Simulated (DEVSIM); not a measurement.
Structure: Pt/ZrO2/SiO2/p-Si capacitor, at 300 K.

```tsv
layer (left to right)	material	thickness (nm)	Na (cm⁻³)
1	ZrO2	17.0	-
2	SiO2	0.650	-
3	Si	2400	5.6e16
```

Metal gate on the left, work function 5.6 eV. Fixed charge at the semiconductor interface 0 cm⁻² (in units of +e); interface traps 7.7e11 cm⁻² eV⁻¹, uniform in energy, neutral level at 0.3 of the gap above the valence band.

The device is made up for the run: typed textbook-type constants, with dimensions and the other settings drawn at random. Values at 300 K.

```tsv
parameter	ZrO2	SiO2	Si
gap (eV)	5.7	9	1.124
affinity (eV)	2.6	0.9	4.05
permittivity	25	3.9	11.7
Nc (cm⁻³)	-	-	2.86e19
Nv (cm⁻³)	-	-	3.1e19
```

Model (solved in DEVSIM): 1D Poisson equation in equilibrium, Boltzmann statistics, complete ionisation; no quantum confinement or tunnelling. Metal contacts follow the ideal Schottky-Mott rule: no Fermi-level pinning, no interface dipoles.

Base results: flat-band voltage (V) 0.57; minimum of the low-frequency capacitance (μF/cm²) 0.175; threshold voltage (band bending 2φF) (V) 1.58; capacitance of the dielectric stack (μF/cm²) 1.05.

### Question
What follows from this one change: substrate doping 5.6e+16 → 2.8e+16 cm^-3?

### Answer
flat-band voltage 0.57 → 0.59 V; minimum of the low-frequency capacitance 0.175 → 0.157 μF/cm²; threshold voltage (band bending 2φF) 1.58 → 1.52 V; capacitance of the dielectric stack little changed (1.05 μF/cm²).

### Question
What follows from this one change: gate work function 5.6 → 5.75 eV?

### Answer
flat-band voltage 0.57 → 0.72 V; minimum of the low-frequency capacitance little changed (0.174 μF/cm²); threshold voltage (band bending 2φF) 1.58 → 1.73 V; capacitance of the dielectric stack little changed (1.05 μF/cm²).

### Question
What follows from this one change: fixed charge 0 → -1.365e+12 cm^-2?

### Answer
flat-band voltage 0.57 → 0.78 V; minimum of the low-frequency capacitance little changed (0.175 μF/cm²); threshold voltage (band bending 2φF) 1.58 → 1.79 V; capacitance of the dielectric stack little changed (1.05 μF/cm²).

### Question
What follows from this one change: interface trap density 7.7e+11 → 1e+12 cm^-2 eV^-1?

### Answer
flat-band voltage little changed (0.56 V); minimum of the low-frequency capacitance 0.175 → 0.199 μF/cm²; threshold voltage (band bending 2φF) 1.58 → 1.60 V; capacitance of the dielectric stack little changed (1.05 μF/cm²).

### Question
What follows from this one change: ZrO2 thickness 0.017 → 0.02 μm?

### Answer
flat-band voltage little changed (0.57 V); minimum of the low-frequency capacitance 0.175 → 0.170 μF/cm²; threshold voltage (band bending 2φF) 1.58 → 1.61 V; capacitance of the dielectric stack 1.05 → 0.916 μF/cm².
